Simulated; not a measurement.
```
CELL_PARAMETERS angstrom
      3.84830     0.00000     0.00000
     -1.92415     3.33273     0.00000
      0.00000     0.00000    31.44689
ATOMIC_POSITIONS crystal
  Zn 0.00000 0.00000 0.00002
  S  0.00000 0.00000 0.07507
  Zn 0.66667 0.33333 0.10009
  S  0.66667 0.33333 0.17503
  Zn 0.33333 0.66667 0.20003
  S  0.33333 0.66667 0.27499
  Zn 0.00000 0.00000 0.29999
  S  0.00000 0.00000 0.37495
  Zn 0.66667 0.33333 0.39994
  S  0.66667 0.33333 0.47490
  Zn 0.33333 0.66667 0.50002
  S  0.33333 0.66667 0.57507
  Zn 0.66667 0.33333 0.60009
  S  0.66667 0.33333 0.67503
  Zn 0.00000 0.00000 0.70003
  S  0.00000 0.00000 0.77499
  Zn 0.33333 0.66667 0.79999
  S  0.33333 0.66667 0.87495
  Zn 0.66667 0.33333 0.89994
  S  0.66667 0.33333 0.97490
```

All values below come from PBE (plane waves to 420 eV, PAW). No spin–orbit coupling; PBE gaps are too small against experiment. Its k-point mesh 9×9×2, Fermi–Dirac width 0.01 eV.

### Question
Which polytype is this, and how does it compare with the cubic form?

### Answer
ZnS 10H (hcccchcccc), stacking ACBACBCABC, hexagonality 20 %, space group P6_3mc (a stacking that need not occur in nature); +0.5 meV/atom against 3C, layer spacing over a = 0.8172 (ideal 0.8165).
